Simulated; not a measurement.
Related cells compared by their band gap.

Cell A: La(BC)3 (Pm-3n), 14 atoms in the cell; this is a structure built by hand that this text hasn't matched to a measured one, k-point mesh 8×8×8 on the run's own vectors.
```
CELL_PARAMETERS angstrom
      4.90799     0.00000     0.00000
      0.00000     4.90799     0.00000
      0.00000     0.00000     4.90799
ATOMIC_POSITIONS crystal
  La 0.00000 0.00000 0.00000
  La 0.50000 0.50000 0.50000
  B  0.25000 0.00000 0.50000
  B  0.75000 0.00000 0.50000
  B  0.50000 0.25000 0.00000
  B  0.50000 0.75000 0.00000
  B  0.00000 0.50000 0.25000
  B  0.00000 0.50000 0.75000
  C  0.25000 0.50000 0.00000
  C  0.75000 0.50000 0.00000
  C  0.00000 0.25000 0.50000
  C  0.00000 0.75000 0.50000
  C  0.50000 0.00000 0.25000
  C  0.50000 0.00000 0.75000
```

Cell B: SrLa3(BC)12 (Pmmm), 28 atoms in the cell; this is a structure built by hand that this text hasn't matched to a measured one, k-point mesh 7×7×4 on the run's own vectors.
```xyz
28
Lattice="4.8985 0.0000 0.0000 0.0000 4.8984 0.0000 0.0000 0.0000 9.8066" Properties=species:S:1:pos:R:3 pbc="T T T"
Sr     0.0000     0.0000     0.0000
La     2.4493     2.4492     2.4178
B      0.0000     2.4492     1.2154
B      0.0000     2.4492     3.6754
B      1.2232     0.0000     2.4416
B      3.6753     0.0000     2.4416
B      2.4493     1.2112     0.0000
B      2.4493     3.6872     0.0000
C      2.4493     0.0000     1.2360
C      2.4493     0.0000     3.6794
C      1.2306     2.4492     0.0000
C      3.6680     2.4492     0.0000
C      0.0000     1.2290     2.4540
C      0.0000     3.6694     2.4540
La     0.0000     0.0000     4.9033
La     2.4493     2.4492     7.3889
B      0.0000     2.4492     6.1312
B      0.0000     2.4492     8.5912
B      1.2232     0.0000     7.3651
B      3.6753     0.0000     7.3651
B      2.4493     1.2243     4.9033
B      2.4493     3.6741     4.9033
C      2.4493     0.0000     6.1273
C      2.4493     0.0000     8.5707
C      1.2253     2.4492     4.9033
C      3.6732     2.4492     4.9033
C      0.0000     1.2290     7.3526
C      0.0000     3.6694     7.3526
```

Plane-wave PAW calculations with the program, its PAW set soft_1, cutoff 420 eV, 500 eV for r2SCAN. The structures are at rest with PBE; other levels are single points on them. HSE06 runs on coarser k-point meshes, which give the PBE gaps of the finer ones within 0.03 eV. Some cells are metallic or hold partly filled levels, where a hybrid on a coarse mesh is less sure. Neutral cells; Fermi-Dirac smearing of at most 0.05 eV in the solids, energies taken to zero width. The lattices are those relaxed with PBE, so at other levels the solids can be strained, which adds to the spread. Larger cells are relaxed from a start prepared with the learned potential CHGNet, on a coarser mesh till forces fall under 0.03 eV/Å, which some starts already meet. The structures are the rest points that the relaxations reached, not proven lowest. Spin-orbit coupling is left out. A dispersion term ran beside these levels; it doesn't touch the electrons. Gaps are highest filled to lowest empty Kohn-Sham level on the run's k-point mesh, states of defects and surfaces included; edges off the mesh make the true gap smaller, and under 0.08 eV counts as none; a gap is called direct where the least direct separation is within 0.02 eV of it.

### Question
What does PBE give for the band gap of each cell (eV)?

### Answer
| cell | PBE |
|---|---|
| A | 0.65 (indirect) |
| B | none |

With PBE the value of A exceeds that of B by 0.65 eV.

### Question
Does the picture change with the functional?

### Answer
| system | r2SCAN | HSE06 |
|---|---|---|
| A | 0.76 (indirect) | 1.28 |
| B | none | none |

With r2SCAN the value of A exceeds that of B by 0.76 eV. With HSE06 the value of A exceeds that of B by 1.28 eV.
